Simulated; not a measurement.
A geometry from early in the relaxation of the (0001) surface of wurtzite ZnO, Zn-terminated, 2x2 cell from a buckled start (bottom of the slab: 2 H on 4 bottom sites).

Host crystal: wurtzite ZnO, with a band gap (PBE, scalar-relativistic without spin-orbit coupling).

```yaml
crystal:
  lattice:
    - [6.55898, 0.00000, 0.00000]
    - [-3.27949, 5.68024, 0.00000]
    - [0.00000, 0.00000, 29.00000]
  atoms:
    - { symbol: O, position: [0.33333, 0.16667, 0.31987] }
    - { symbol: O, position: [0.83333, 0.16667, 0.31987] }
    - { symbol: O, position: [0.33333, 0.66667, 0.31987] }
    - { symbol: O, position: [0.83333, 0.66667, 0.31987] }
    - { symbol: Zn, position: [0.16667, 0.33333, 0.34194] }
    - { symbol: Zn, position: [0.66667, 0.33333, 0.34194] }
    - { symbol: Zn, position: [0.16667, 0.83333, 0.34194] }
    - { symbol: Zn, position: [0.66667, 0.83333, 0.34194] }
    - { symbol: O, position: [0.16667, 0.33333, 0.41114] }
    - { symbol: O, position: [0.66667, 0.33333, 0.41114] }
    - { symbol: O, position: [0.16667, 0.83333, 0.41114] }
    - { symbol: O, position: [0.66667, 0.83333, 0.41114] }
    - { symbol: Zn, position: [0.33333, 0.16667, 0.43321] }
    - { symbol: Zn, position: [0.83333, 0.16667, 0.43321] }
    - { symbol: Zn, position: [0.33333, 0.66667, 0.43321] }
    - { symbol: Zn, position: [0.83333, 0.66667, 0.43321] }
    - { symbol: O, position: [0.33333, 0.16667, 0.50241] }
    - { symbol: O, position: [0.83333, 0.16667, 0.50241] }
    - { symbol: O, position: [0.33333, 0.66667, 0.50241] }
    - { symbol: O, position: [0.83333, 0.66667, 0.50241] }
    - { symbol: Zn, position: [0.16667, 0.33333, 0.52449] }
    - { symbol: Zn, position: [0.66667, 0.33333, 0.52449] }
    - { symbol: Zn, position: [0.16667, 0.83333, 0.52449] }
    - { symbol: Zn, position: [0.66667, 0.83333, 0.52449] }
    - { symbol: O, position: [0.16667, 0.33333, 0.59368] }
    - { symbol: O, position: [0.66667, 0.33333, 0.59368] }
    - { symbol: O, position: [0.16667, 0.83333, 0.59368] }
    - { symbol: O, position: [0.66667, 0.83333, 0.59368] }
    - { symbol: Zn, position: [0.33333, 0.16667, 0.61576] }
    - { symbol: Zn, position: [0.83333, 0.16667, 0.61576] }
    - { symbol: Zn, position: [0.33333, 0.66667, 0.61576] }
    - { symbol: Zn, position: [0.83333, 0.66667, 0.61576] }
    - { symbol: O, position: [0.33333, 0.16667, 0.68496] }
    - { symbol: O, position: [0.83333, 0.16667, 0.68496] }
    - { symbol: O, position: [0.33333, 0.66667, 0.68496] }
    - { symbol: O, position: [0.83333, 0.66667, 0.68496] }
    - { symbol: Zn, position: [0.16667, 0.33333, 0.70703] }
    - { symbol: Zn, position: [0.66667, 0.33333, 0.70703] }
    - { symbol: Zn, position: [0.16561, 0.84037, 0.70186] }
    - { symbol: Zn, position: [0.67693, 0.83861, 0.71565] }
    - { symbol: H, position: [0.33333, 0.16667, 0.28435] }
    - { symbol: H, position: [0.83333, 0.66667, 0.28435] }
```

Slab: 42 atoms, 12.5 Å thick at the start with caps and adatoms (thin: gaps and levels are the slab's own); k 4x4x1, smearing 0.025 eV, dipole-corrected; one frame; no symmetry held; no spin (no spin-polarised run to compare, though such a face may carry moments), no spin-orbit, no U.

Question: Which of the free atoms feel forces over three tenths of the largest in PBE run with an electronic-structure code, and what are they? Held atoms (counted from 1): 9, 10, 11, 12, 13, 14, 15, 16.

Answer: 

```json
[
 {"atom": "O1", "Fx (eV/Å)": "0.06", "Fy": "-0.03", "Fz": "-2.64"},
 {"atom": "O4", "Fx (eV/Å)": "0.06", "Fy": "-0.03", "Fz": "-2.64"},
 {"atom": "H41", "Fx (eV/Å)": "0.01", "Fy": "0.00", "Fz": "2.20"},
 {"atom": "H42", "Fx (eV/Å)": "0.01", "Fy": "0.00", "Fz": "2.20"},
 {"atom": "Zn5", "Fx (eV/Å)": "-1.57", "Fy": "0.91", "Fz": "-0.36"},
 {"atom": "Zn6", "Fx (eV/Å)": "1.59", "Fy": "-0.92", "Fz": "0.23"},
 {"atom": "Zn7", "Fx (eV/Å)": "1.59", "Fy": "-0.92", "Fz": "0.23"},
 {"atom": "Zn8", "Fx (eV/Å)": "-1.57", "Fy": "0.91", "Fz": "-0.36"},
 {"atom": "O35", "Fx (eV/Å)": "0.03", "Fy": "0.12", "Fz": "0.91"}
]
```
